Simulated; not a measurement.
A run: Mo with a change (biaxial strain +0.50 %, plane normal [001], relaxed out of plane); PBE, PAW, 420 eV (no SOC).

Input:

Input:
```yaml
crystal:
  lattice:
    - [3.1769508899, 0, 0]
    - [0, 3.1769508899, 0]
    - [1.588475445, -1.588475445, 1.5766211506]
  atoms:
    - { symbol: Mo, position: [0, 0, 0] }
basis: { ecutwfc: 420, ecutrho_ratio: 4, xc_grid: 2, fft_grid_basis: typed }
kpoints: { mp_grid: { grid: [29, 29, 29] } }
hamiltonian:
  xc: pbe
  dispersion: none
  pseudopotentials: { kind: paw }
scf: { occupations: { method: fermi_dirac, width: 0.1 } }
relax: { f_tol: 0.005, max_steps: 50, cell: { stress_tol: 0.01, fix: [a, b, gamma] } }
output: { forces: true, stress: true }
checkpoint: { write: state.ck, write_every: 1000 }
```

Output (explanatory and most iteration lines left out):

```
Relaxation: its limit of steps is 50 (relax.max_steps)
Pseudopotential: Mo, paw, valence charge 14
Crystal: 1 atoms, lattice volume = 15.913 Å³
Basis set: ecut = 420 eV, 321 PW (Γ), exchange–correlation on 48×48×40 points (8 copies of the dense FFT grid, shifted against one another)
Bands: 11, of which v1, the nominal top of the filled ones, is band 7 counted from 1 (6 counted from 0)
Symmetry: 16 space group operations
Space group: I4/mmm (ITA 139), of the structure as read, at distance tolerance 2.5e-5 Å
k-points: 1800 of 24389
Functional: x = pbe(κ = 0.804, μ = 0.2195149727645171), c = pbe(β = 0.06672455060314922)
SCF iter   1: F=—  HF=-4956.030663 eV  |F-HF|=—  |Δ(HF+E_count)|=         —  Δρ=2.52e-3  dr2=5.64e-4  ethr=1.77e-3  ⟨swp⟩=5.0  Hψ=115694  notcnv=0
SCF iter   2: F=—  HF=-4956.030610 eV  |F-HF|=—  |Δ(HF+E_count)|=   5.29e-5  Δρ=1.24e-3  dr2=9.58e-5  ethr=4.03e-6  ⟨swp⟩=2.7  Hψ=46412  notcnv=0
SCF 1 converged in 6 iterations: F = -4956.030626 eV  dr2 = 2.38e-9
relax step   1: F+E_penalty+E_count = -4956.03062644 eV  Δ(F+E_penalty+E_count) = +0.000e0 eV  max|allowed force component| = 0.000e0 eV/Å  Δτ_max = 0.0000 Å  P = -1.900 GPa  Ω = 15.913 Å³  fix = [a, b, gamma]  reactions: a -2.636, b -2.636 GPa  (6 SCF iters, dr2 threshold 1.00e-7 eV, accepted)
[... steps on the carried basis left out ...]
relax step   3: F+E_penalty+E_count = -4956.03065065 eV  Δ(F+E_penalty+E_count) = -2.422e-5 eV  max|allowed force component| = 0.000e0 eV/Å  Δτ_max = 0.0000 Å  P = -1.663 GPa  Ω = 15.898 Å³  energy of the carried Pulay correction = +4.283e-6 eV  fix = [a, b, gamma]  reactions: a -2.493, b -2.493 GPa  (6 SCF iters, accepted)
Crystal: 1 atoms, lattice volume = 15.898 Å³
SCF iter   1: F=—  HF=-4956.030646 eV  |F-HF|=—  |Δ(HF+E_count)|=         —  Δρ=2.62e-6  dr2=1.43e-10  ethr=2.49e-8  ⟨swp⟩=3.2  Hψ=174657  notcnv=0
SCF iter   2: F=—  HF=-4956.030646 eV  |F-HF|=—  |Δ(HF+E_count)|=   7.28e-8  Δρ=1.40e-6  dr2=4.12e-11  ethr=1.02e-12  ⟨swp⟩=2.9  Hψ=37589  notcnv=0
SCF 4 converged in 4 iterations: F = -4956.030646 eV  dr2 = 2.60e-13
SCF converged after 4 iterations
Free energy (F): -4956.030646 eV
Internal energy: -4956.008643 eV  (E = F + TS)
E sigma→0 (E₀):  -4956.019645 eV
Entropy (-TS):   -0.022003 eV (-22.003 meV/atom)
Fermi energy:    20.692501 eV
--- Forces (eV/Å), atoms counted from 1 ---
  atom   1  Mo    -0.00000000     0.00000000     0.00000000
--- Stress (GPa, compression-positive) ---
       -2.493022       0.000000       0.000000
        0.000000      -2.493022      -0.000000
        0.000000      -0.000000      -0.002705
  P = ⅓ Tr σ = -1.6629 GPa (-16.629 kbar)
--- Relaxed structure (3 steps of the walk, 2 accepted, 1 SCFs on fresh bases) ---
  cell:  # Å, volume = 15.8980 Å³
    - [3.1769508899, 3.994041581503251e-22, -5.037581723785936e-11]
    - [3.9940672211668695e-22, 3.1769508899, 5.037581708939621e-11]
    - [1.5884754449749767, -1.5884754449749767, 1.5751510638351707]
  atoms:
    - { symbol: Mo, position: [0.0, 0.0, 0.0] }
```

Stability against distortions was not tested. The final runs are not spin-polarised. The cell was made from Mo in the bcc (W type) structure (space group Im-3m, No. 229) by this change: biaxial strain +0.50 %, plane normal [001], relaxed out of plane.
